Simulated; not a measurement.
Antifluorite Rb2S, treated with PBE (PAW).

Settings: plane-wave cutoff 520 eV, 8×8×8 k mesh, Fermi–Dirac smearing 0.01 eV, scalar-relativistic PAW data made under PBE.

Energies at three volumes about the minimum:

| V (Å³/atom) | E − E_lowest (meV/atom) |
|---|---|
| 39.260 | 0.79 |
| 40.061 | 0.00 |
| 40.863 | 0.78 |

Question: Fit a parabola by hand: where is the minimum, what lattice constant follows, and what is the bulk modulus?

Answer: Slopes: (0.00 − 0.79)/(40.061 − 39.260) = -0.986 and (0.78 − 0.00)/(40.863 − 40.061) = 0.973 meV/Å³. Curvature E″ = 2 × (0.973 − (-0.986))/(40.863 − 39.260) = 2.444 meV/Å⁶. From the middle of the first interval, the slope vanishes at V0 = 39.6605 − (-0.986)/2.444 = 40.064 Å³/atom. B = V0 E″ = 40.064 × 2.444 meV/Å³ × 0.1602 GPa per meV/Å³ = 15.7 GPa. With 12 atoms in the cube, a = (12 × 40.064)^(1/3) = 7.834 Å. The full Birch–Murnaghan fit to all volumes gives V0 = 40.050 Å³/atom and B0 = 15.7 GPa.

Note: the volume lies 7 % above that of the published cell.

The program is a first-principles code.
